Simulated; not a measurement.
## Zn(S,Se): Zn4SSe3

A 32-atom cell of Zn(S,Se) started in the zinc blende structure, site fractions S 0.250, Se 0.750, short-range order -0.06 among the nearest mixed sites of the first mixed sublattice (0 is random, a negative value favours unlike neighbours), space group P1 at the end.

The mixing enthalpy is taken against the end members in the zinc blende type, relaxed in the same cell and mesh.

Levels used, each named beside its values: PBE (plane waves to 420 eV, PAW); PBE with spin-orbit coupling (plane waves to 420 eV, PAW). Geometries and values that name no level are of the first. Values not marked SOC have no spin–orbit coupling; PBE gaps are too small against experiment. Its k-point mesh 3×3×3, Fermi–Dirac width 0.01 eV.

volume per atom: 22.68 Å³
Se–Zn bonds (within 1.22 times the sum of covalent radii): 2.477 Å on average, from 2.463 to 2.493 (48)
S–Zn bonds (within 1.22 times the sum of covalent radii): 2.378 Å on average, from 2.371 to 2.390 (16)
mixing enthalpy per site of the mixed sublattice: 11 meV
departure of the mean lattice parameter from Vegard's line: under 0.15 %, inside the noise of the relaxations
PBE gap over the mesh and listed points off it: 1.30 eV
PBE+SOC gap over the mesh and listed points off it: 1.20 eV
gap bowing from this cell (PBE): 0.3 eV

```xyz
32
Lattice="-5.6608 5.6613 5.6592 5.6612 -5.6610 5.6593 5.6624 5.6626 -5.6588" Properties=species:S:1:pos:R:3 pbc="T T T"
Zn     5.6268     2.7932    -2.7684
Zn     5.6138     0.0485    -0.0653
Zn     5.7283    -2.8863     2.7623
Zn     2.8209     5.6556    -2.8302
Zn     0.0067    -0.0120     0.0038
Zn     2.8852     2.7828    -0.0692
Zn     2.8761     0.0418     2.8817
Zn     5.5996     2.7706     2.8982
Zn     2.8793    -2.7704     5.7248
Zn    -0.0946     5.6505    -0.0062
Zn    -0.0489     2.8981     2.7557
Zn     2.8254     5.6505     2.8265
Zn     0.0637     0.0508     5.7195
Zn     2.8197     2.7362     5.6574
Zn    -2.7873     5.7042     2.7820
Zn    -2.8420     2.8385     5.6586
Se     1.4282    -1.4037     4.2669
Se     7.0592     1.4301     1.4122
Se     1.3958     4.2318    -1.4102
Se    -1.3949     1.4263     4.2400
Se     1.4329     1.4304     1.4141
Se     4.2623     4.2312     1.4079
S      4.2291     1.4011     4.2778
Se    -4.2331     4.2591     4.2055
S     -1.4313     4.2955     1.4165
Se     1.3742     7.0635     1.4083
Se     1.4034     4.2282     4.2487
Se     4.2555    -4.2271     4.2436
S      1.4655     1.4015     7.0773
Se     4.2339     4.2028    -4.2464
S      4.2308     1.3968    -1.4500
Se     4.2615    -1.4001     1.4167
```
